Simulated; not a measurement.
**3 layers of MoSi2N4-NoverMo, started at parallel, no shift (facing N atop N, which symmetry holds and which is mostly a maximum against sliding)**

MoSi2N4-NoverMo is a hypothetical, generated form of MoSi2N4 in which each layer's outer N atoms lie in line with Mo; its gap and edges should not be taken for those of the synthesised material. The numbers are results of PBE+D3(BJ) (plane waves to 420 eV, PAW), not measurements. Scalar-relativistic, without spin–orbit coupling; the runs are not spin-polarised; PBE gaps are too small against experiment. Its k-point mesh 12×12×1, Fermi–Dirac width 0.01 eV. A dipole correction is on.

- gap between facing atomic planes: 3.36, 3.36 Å
- step of the vacuum level across the stack (top less bottom): 0.00 eV
- PBE gap over the mesh and listed points off it: 1.99 eV, indirect (lowest direct gap 2.39 eV)
- valence and conduction edges under the vacuum level of the lower face: 5.49 and 3.51 eV

```xyz
21
Lattice="2.8859 0.0000 0.0000 -1.4430 2.4993 0.0000 0.0000 0.0000 45.2000" Properties=species:S:1:pos:R:3 pbc="T T T"
N      0.0000     1.6662     8.6576
Si     0.0000     0.0000     9.1829
N      0.0000     0.0000    10.9337
Mo     0.0000     1.6662    12.1867
N      0.0000     0.0000    13.4394
Si     0.0000     0.0000    15.1895
N      0.0000     1.6662    15.7127
N      0.0000     1.6662    19.0742
Si     0.0000     0.0000    19.5974
N      0.0000     0.0000    21.3474
Mo     0.0000     1.6662    22.6000
N      0.0000     0.0000    23.8526
Si     0.0000     0.0000    25.6025
N      0.0000     1.6662    26.1258
N      0.0000     1.6662    29.4873
Si     0.0000     0.0000    30.0105
N      0.0000     0.0000    31.7606
Mo     0.0000     1.6662    33.0133
N      0.0000     0.0000    34.2663
Si     0.0000     0.0000    36.0171
N      0.0000     1.6662    36.5424
```
